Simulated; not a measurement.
Ce on the Ca site (Ce_Ca) in rock-salt CaO

Calculation: PBE, PAW (plane waves to 420 eV). The supercell holds 64 host sites (2×2×2 repeats of a cell of 8 atoms), with a 2×2×2 shifted k-point sampling for the final energies. Site at the start: the Ca site. Charged cells carry a point-charge image correction with potential alignment at far atoms. Dielectric constants: PBE linear response of the host. Host gap at this level: 3.66 eV. These values are not converged in cell size to better than tenths of an eV. The semilocal functional narrows the gap, so deep levels can fall outside it. Spin–orbit coupling is left out, and no Hubbard U is applied to the open shells. Each state is the lowest found from its start.

Formation energies E_f are given with the Fermi level at the valence-band maximum. Chemical conditions: O-rich (Δμ(Ca) = -5.89 eV, Δμ(Ce) = -10.30 eV, bounded by ceria; only phases computed here count, gases as isolated molecules at 0 K). Reference phases: Ca: fcc Ca, Ce: fcc Ce.

Charges with a result: +2, +1, 0, −1. Others weren't obtained, and one of them could lie lower, also by skipping a charge.

```tsv
charge	moment (μB)	point group	largest move off a lattice site (Å)	image correction with alignment (eV)	E_f, O-rich (eV)
+2	not spin-polarised	Oh	0.12	0.95	0.02
+1	1.0	Oh	0.05	0.36	2.12
0*	not spin-polarised	–	0.04	–	–
−1†	3.0	–	0.03	-0.18	–
```

* Charge 0 was run only without spin polarisation. In that run electrons occupy the conduction band, so no level is given. A spin-polarised state, with the electrons aligned in the open shells of Ce, wasn't tried and could lie lower and be localised at the defect.

† Not settled in this cell, so no level is given: charge −1: carriers not clearly localised, level within 0.1 eV of a band edge or past it.

Point groups are those of the whole cell at tolerances of 0.03 and 0.1 Å ("near" where only the looser one holds); none is given for unsettled states.

Starting moments that weren't kept: charge −1 began with 1 μB and ended with 3.0.

Transition levels above the valence-band maximum: ε(+2/+1) = 2.10 eV. With a charge missing or unsettled, these needn't be thermodynamic levels.

All states together cost about 4 core-hours (a rough figure).
